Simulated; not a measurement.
Cell of (AlN)6/(GaN)3 zinc blende (111) superlattice on AlN (AlN and GaN held in this type, which need not be the stable form), with its geometry taken from a PBE run:

```yaml
crystal:
  lattice:
    - [3.11346, 0.00000, 0.00000]
    - [-1.55673, 2.69633, 0.00000]
    - [0.00000, 0.00000, 23.24016]
  atoms:
    - { symbol: Al, position: [0.00000, 0.00000, 0.99868] }
    - { symbol: N, position: [0.00000, 0.00000, 0.08071] }
    - { symbol: Al, position: [0.33333, 0.66667, 0.10813] }
    - { symbol: N, position: [0.33333, 0.66667, 0.19012] }
    - { symbol: Al, position: [0.66667, 0.33333, 0.21755] }
    - { symbol: N, position: [0.66667, 0.33333, 0.29954] }
    - { symbol: Al, position: [0.00000, 0.00000, 0.32696] }
    - { symbol: N, position: [0.00000, 0.00000, 0.40895] }
    - { symbol: Al, position: [0.33333, 0.66667, 0.43638] }
    - { symbol: N, position: [0.33333, 0.66667, 0.51838] }
    - { symbol: Al, position: [0.66667, 0.33333, 0.54562] }
    - { symbol: N, position: [0.66667, 0.33333, 0.62715] }
    - { symbol: Ga, position: [0.00000, 0.00000, 0.65774] }
    - { symbol: N, position: [0.00000, 0.00000, 0.74212] }
    - { symbol: Ga, position: [0.33333, 0.66667, 0.77222] }
    - { symbol: N, position: [0.33333, 0.66667, 0.85664] }
    - { symbol: Ga, position: [0.66667, 0.33333, 0.88694] }
    - { symbol: N, position: [0.66667, 0.33333, 0.97194] }
```

These are r2SCAN (plane waves to 500 eV, PAW) values and carry that method's errors. Spin–orbit coupling is left out. Its k-point mesh 9×9×1, Fermi–Dirac width 0.01 eV.

Question: Give the plane-averaged electrostatic potential energy of an electron along the normal (the smooth PAW potential), about its mean over the cell.

Answer: (z (Å), V (eV)): (0.000, -1.11); (0.387, 0.19); (0.775, 3.71); (1.162, 5.89); (1.549, 0.17); (1.937, -6.14); (2.324, -3.28); (2.711, -0.32); (3.099, 1.34); (3.486, 5.36); (3.873, 4.34); (4.261, -3.38); (4.648, -5.78); (5.035, -1.32); (5.423, 0.07); (5.939, 4.61); (6.326, 5.44); (6.714, -1.51); (7.101, -6.19); (7.488, -2.24); (7.876, -0.13); (8.263, 2.17); (8.651, 5.87); (9.038, 3.09); (9.425, -4.68); (9.813, -4.97); (10.200, -0.70); (10.587, 0.44); (10.975, 4.13); (11.362, 5.85); (11.749, -0.38); (12.137, -6.15); (12.524, -2.79); (12.911, -0.12); (13.299, 1.84); (13.686, 5.86); (14.073, 4.19); (14.461, -3.38); (14.848, -6.11); (15.235, -2.79); (15.623, -1.09); (16.010, 2.78); (16.397, 6.46); (16.785, 3.46); (17.172, -4.28); (17.688, -4.88); (18.076, -2.10); (18.463, 0.24); (18.850, 4.98); (19.238, 6.15); (19.625, -0.16); (20.012, -6.30); (20.400, -4.45); (20.787, -2.04); (21.174, 0.57); (21.562, 5.21); (21.949, 5.50); (22.336, -1.68); (22.724, -6.34); (23.111, -2.38)
